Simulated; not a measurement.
## A computed series for BaTiO3: response to strain

The parent structure is BaTiO3 (space group P4mm, No. 99; a = 3.985 Å, c = 4.204 Å). Axes: x, y, z lie along a, b, c of the conventional cell.

Strains are applied to the cell and any free atomic positions relax.

Method: PBE, PAW, cutoff 420 eV, spin-orbit coupling left out, earlier PAW set.

Candidates:
(a) isotropic strain −3.56 %
(b) tensor shear ε_yz = −2.49 %
(c) strain tensor (xx, yy, zz, yz, xz, xy) = (−0.49, −1.67, −1.70, −1.49, −2.47, +1.41) %

Notes on the quantities. energy relative to the base: free energy F.

### Question
Order them by energy relative to the base, lowest first.

### Answer
(b) tensor shear ε_yz = −2.49 % (+6.9 meV/atom), (c) strain tensor (xx, yy, zz, yz, xz, xy) = (−0.49, −1.67, −1.70, −1.49, −2.47, +1.41) % (+24 meV/atom), (a) isotropic strain −3.56 % (+69 meV/atom)

Stability against distortions was not tested. The final runs are not spin-polarised.
